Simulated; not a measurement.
A run: HfO2 with a change (x(Zr) = 0.75, 12 atoms, Pmmm); DFT with r2SCAN, PAW potentials and a 500 eV plane-wave cutoff, spin-orbit coupling left out.

Input:

Input:
```yaml
crystal:
  lattice:
    - [3.5930339898, 0, 0]
    - [0, 5.0817718954, 0]
    - [0, 0, 7.1865037671]
  atoms:
    - { symbol: Zr, position: [0, 0, 0.7493104987] }
    - { symbol: Hf, position: [0.5, 0.5, 0.5] }
    - { symbol: Zr, position: [0, 0, 0.2506895013] }
    - { symbol: Zr, position: [0.5, 0.5, 0] }
    - { symbol: O, position: [0.5, 0.7492511605, 0.7487181402] }
    - { symbol: O, position: [0, 0.2517419831, 0.5] }
    - { symbol: O, position: [0.5, 0.7492511605, 0.2512818598] }
    - { symbol: O, position: [0, 0.2497485373, 0] }
    - { symbol: O, position: [0.5, 0.2507488395, 0.7487181402] }
    - { symbol: O, position: [0, 0.7482580169, 0.5] }
    - { symbol: O, position: [0.5, 0.2507488395, 0.2512818598] }
    - { symbol: O, position: [0, 0.7502514627, 0] }
basis: { ecutwfc: 500, ecutrho_ratio: 4, xc_grid: 4, fft_grid_basis: typed }
kpoints: { mp_grid: { grid: [9, 7, 5] } }
hamiltonian:
  xc: r2scan
  dispersion: none
  pseudopotentials: { kind: paw }
scf: { occupations: { method: fermi_dirac, width: 0.05 }, convergence: { dr2_threshold: 0.0000000012 } }
output: { forces: true, stress: true }
checkpoint: { write: state.ck, write_every: 1000 }
```

Output (explanatory and most iteration lines left out):

```
Pseudopotential: Zr, paw, valence charge 12
Pseudopotential: Hf, paw, valence charge 26
Pseudopotential: O, paw, valence charge 6
Crystal: 12 atoms, lattice volume = 131.218 Å³
Basis set: ecut = 500 eV, 3349 PW (Γ), exchange–correlation on 108×160×216 points (64 copies of the dense FFT grid, shifted against one another)
Bands: 67, of which v1, the nominal top of the filled ones, is band 55 counted from 1 (54 counted from 0)
Symmetry: 8 space group operations
Space group: Pmmm (ITA 47), of the structure as read, at distance tolerance 5.1e-5 Å
k-points: 60 of 315
Functional: x = r2scan, c = r2scan; τ floored in thin density (d = 2e-4 eV/Å³)
SCF iter   1: F=—  HF=-32890.102494 eV  |F-HF|=—  |Δ(HF+E_count)|=         —  Δρ=1.50e-2  dr2=3.50e-1  dr2_τ=8.07e-1  ethr=1.77e-3  ⟨swp⟩=6.2  Hψ=13757  notcnv=0
SCF iter   2: F=—  HF=-32890.367201 eV  |F-HF|=—  |Δ(HF+E_count)|=   2.65e-1  Δρ=6.33e-3  dr2=3.29e-2  dr2_τ=1.06e-2  ethr=3.19e-4  ⟨swp⟩=2.0  Hψ=7485  notcnv=0  defer=240
SCF 1 converged in 10 iterations: F = -32890.365330 eV  dr2 = 1.19e-9
SCF converged after 10 iterations
Free energy (F): -32890.365330 eV
Internal energy: -32890.365330 eV  (E = F + TS)
E sigma→0 (E₀):  -32890.365330 eV
Fermi energy:    14.812173 eV
--- Forces (eV/Å), atoms counted from 1 ---
  atom   1  Zr     0.00000000     0.00000000     0.00146737
  atom   2  Hf     0.00000000     0.00000000     0.00000000
  atom   3  Zr     0.00000000     0.00000000    -0.00146737
  atom   4  Zr     0.00000000     0.00000000     0.00000000
  atom   5  O      0.00000000    -0.00052017    -0.00135168
  atom   6  O      0.00000000    -0.00025905     0.00000000
  atom   7  O     -0.00000000    -0.00052017     0.00135168
  atom   8  O      0.00000000     0.00140580     0.00000000
  atom   9  O      0.00000000     0.00052017    -0.00135168
  atom  10  O      0.00000000     0.00025905     0.00000000
  atom  11  O      0.00000000     0.00052017     0.00135168
  atom  12  O      0.00000000    -0.00140580     0.00000000
--- Stress (GPa, compression-positive) ---
        0.010776       0.000000       0.000000
        0.000000      -0.018029       0.000000
        0.000000       0.000000       0.009081
  P = ⅓ Tr σ = 0.0006 GPa (0.006 kbar)
```

These are small ordered cells, not random alloys; other orderings at the same x differ. Spin-orbit coupling, missing from the scalar runs, can matter with Hf. Whether these cells are dynamically stable was not tested. The cell was made from HfO2 by this change: x(Zr) = 0.75, 12 atoms, Pmmm.
